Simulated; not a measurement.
The parent structure is PbTe in the rock salt structure (space group Fm-3m, No. 225; a = 6.5347 Å).

Level of theory: r2SCAN, PAW, cutoff 500 eV, without spin-orbit coupling. PbTe was run on a Γ-centred 9×9×9 k-mesh, which misses the L point, where its band edges lie, so take its gap as an upper estimate at this level.

One change was made to it. Results:

The band gap goes from 1.09 eV to zero; the volume per atom drops by 6.03 Å³, from 34.88 Å³ to 28.85 Å³.

Q: Which change produced these results?
(A) Te → Se
(B) Te → Ru
(C) Te → Cd

A: C, Te → Cd. For comparison, the volume per atom in the other runs: Te → Ru gives 20.31 Å³; Te → Se gives 29.47 Å³.

Spin-orbit coupling, missing from the scalar runs, can matter with Pb and Te. No phonon test of stability was made. As relaxed here, CdPb and RuPb are hypothetical phases, not in the database extracts checked. The final runs are not spin-polarised.
